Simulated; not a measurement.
Start from Mo3Si in the A15 (Cr3Si type) structure (space group Pm-3n, No. 223; a = 4.906 Å). Axes: x, y, z lie along the cube axes.

Calculations: PBE/PAW, no spin-orbit coupling, earlier PAW set.

Before the change:

| Property | Value |
|---|---|
| Volume per atom | 14.76 Å³ |
| Pressure | 0.0 GPa |
| Band gap | zero |

One thing is altered: biaxial strain −0.67 %, plane normal [001], relaxed out of plane (Cartesian); in-plane vectors clamped, the third vector and the atoms free.

Question: How does this affect the volume per atom?

Answer: The volume per atom decreases by 0.14 Å³ (14.76 Å³ → 14.62 Å³).

Question: What happens to the pressure?

Answer: The pressure (mean of the normal stresses, compression positive) goes from zero to 2.4 GPa.

Question: What does the calculation give for the energy relative to the base after the change?

Answer: The energy goes up by 2.2 meV/atom.

Question: What does the calculation give for the band gap after the change?

Answer: The band gap remains zero.

Without a gap, meshes like the base's 10×10×10 leave anisotropic stresses uncertain by several tenths of a GPa, and small strain energies with them. Whether these cells are dynamically stable was not tested. The final runs are not spin-polarised.
